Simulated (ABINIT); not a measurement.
**Several settings converged on KI (Fm-3m, 2 atoms in the cell)**

```
KI
1.0
    0.00000     3.51733     3.51733
    3.51733     0.00000     3.51733
    3.51733     3.51733     0.00000
K I
1 1
Direct
  0.00000   0.00000   0.00000
  0.50000   0.50000   0.50000
```

Base method: LDA (PW92), PAW (JTH v2.0 LDA PAW) (plane waves; ABINIT).

Base settings: pseudos = [K.LDA_PW-JTH.xml, I.LDA_PW-JTH.xml]; ecut = 21 Ha; pawecutdg = 42 Ha; pawxcdev = 0; ixc = 7; occopt = 3; tsmear = 0.00183747 Ha; ngkpt = 4 4 4; nshiftk = 1; shiftk = 0 0 0.

The count of work is k-points × plane waves × bands × iterations; it is no time. Core times come from one kind of shared machine, to one figure; runs under 30 s give none.

**The force threshold of a relaxation**

On KI (I4mm, 2 atoms in the cell): one atom moved by 0.15 angstrom.

In this ladder: ionmov = 2; ntime = 40.

The mesh stays at the base's, so the ladder's end is converged at best in this setting alone.

Only quantities that move along the ladder and can be compared are tabulated.

```tsv
tolmxf	free energy less the last step's (meV/atom)	largest force left (eV/Å)	relaxation steps	core time / last (rough)
0.00389 Ha/bohr	5.35	0.1480	1	–
0.00194 Ha/bohr	0.11	0.0204	3	0.7
0.000972 Ha/bohr	0.11	0.0204	3	0.6
0.000583 Ha/bohr	0.11	0.0204	3	0.5
0.000389 Ha/bohr	0.00	0.0015	4	1
0.000194 Ha/bohr	0.00	0.0015	4	0.9
9.72e-05 Ha/bohr	0.00	0.0015	4	1
3.89e-05 Ha/bohr	0.00	0.0015	4	0.9
1.94e-05 Ha/bohr	0.00	0.0000	5	1
```

Coarsest tolmxf that holds the free energy within 0.2 meV/atom of the last step, with all finer ones: 0.00194 Ha/bohr; the step before is off by 5.4 meV/atom.

Coarsest tolmxf that holds the largest force left within 0.01 eV/Å of the last step, with all finer ones: 0.000389 Ha/bohr; the step before is off by 0.020 eV/Å.

**The size of the supercell around a displaced atom**

On KI (Fm-3m, 4 atoms in the cell), and larger cells.

Steps: 2 x 1 x 1 supercell, one K atom moved by 0.02 angstrom along z; 2 x 2 x 1 supercell, one K atom moved by 0.02 angstrom along z; and so on, with the mesh thinned in proportion.

Only quantities that move along the ladder and can be compared are tabulated.

| atoms | largest change of a force by the displacement (eV/Å) | count of work / last | core time / last (rough) |
|---|---|---|---|
| 4 | 0.0236 | 0.37 | 0.1 |
| 8 | 0.0247 | 0.83 | 0.3 |
| 16 | 0.0245 | 1.0 | 1 |

Smallest size that holds the largest change of a force by the displacement within 0.0005 eV/Å: not settled: the last two steps still differ by about half the tolerance, so the ladder does not show it.

On the base run: the starting cell has typed, rounded lattice constants, without a prior relaxation at this level. Its lattice was rescaled by up to half a per cent.
